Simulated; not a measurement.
**Bi2Se3: stacking variants**

The reference is Bi2Se3 in the Bi2Te3 type structure (space group R-3m, No. 166; a = 4.0815 Å, c = 27.6641 Å (hexagonal axes)).

Each stacking is fully relaxed; shifts [u, v] are in units of the layer's in-plane vectors (at 120° in hexagonal layers), while a₁, a₂ are such vectors taken at 60°.

Calculations: PBEsol-D3(BJ) (PAW, no SOC), earlier PAW set.

Candidates:
(a) one layer a cell, next layer shifted by [0, 0], start P-3m1
(b) one layer a cell, next layer shifted by (a₁+a₂)/3, start R-3m (the shift is opposite in sense to the reference's, so Se sits directly over Se across the gap)
(c) two layers a cell, second shifted by (a₁+a₂)/3, start P-3m1
(d) two layers a cell, second turned by 180° and shifted by (a₁+a₂)/3, start P6_3mc

Before the change:

| Property | Value |
|---|---|
| Volume per atom | 26.61 Å³ |

Order them by volume per atom, lowest first.

(d) two layers a cell, second turned by 180° and shifted by (a₁+a₂)/3, start P6_3mc (26.89 Å³), (a) one layer a cell, next layer shifted by [0, 0], start P-3m1 (27.32 Å³), (c) two layers a cell, second shifted by (a₁+a₂)/3, start P-3m1 (27.91 Å³), (b) one layer a cell, next layer shifted by (a₁+a₂)/3, start R-3m (29.15 Å³)

Whether these cells are dynamically stable was not tested. The final runs are not spin-polarised.
